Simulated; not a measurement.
The starting structures come from a database of crystals and need not be the phases stable at ambient conditions.

**Evanescent states of AlH₃ (R-3c, not sure to be the ambient phase, 8 atoms a cell, 8.2 Å³ an atom) along the normal of (100) (hexagonal axes)**

Computed with r2SCAN (plane waves, PAW).

The gap is the functional's own, uncorrected, and κ follows it; spin-orbit coupling is left out.

Energies count from the valence-band top; κ is the least over a 8×4 mesh across the current.

```csv
E (eV),κ (1/Å),where
0.08,0.148,off Γ
0.24,0.225,off Γ
0.40,0.269,off Γ
0.56,0.302,off Γ
0.72,0.327,off Γ
0.88,[?],off Γ
1.04,[?],Γ
1.20,[?],Γ
1.36,[?],Γ
1.52,[?],Γ
1.68,[?],Γ
1.84,[?],Γ
2.00,[?],Γ
2.16,[?],Γ
2.32,[?],Γ
2.48,0.245,Γ
2.64,0.220,Γ
2.80,0.188,Γ
2.96,0.142,Γ
3.12,0.054,Γ
```

### Question
Complete the blanks.

### Answer

- 0.88, κ (1/Å): 0.338
- 1.04, κ (1/Å): 0.334
- 1.20, κ (1/Å): 0.330
- 1.36, κ (1/Å): 0.325
- 1.52, κ (1/Å): 0.320
- 1.68, κ (1/Å): 0.312
- 1.84, κ (1/Å): 0.304
- 2.00, κ (1/Å): 0.293
- 2.16, κ (1/Å): 0.280
- 2.32, κ (1/Å): 0.264
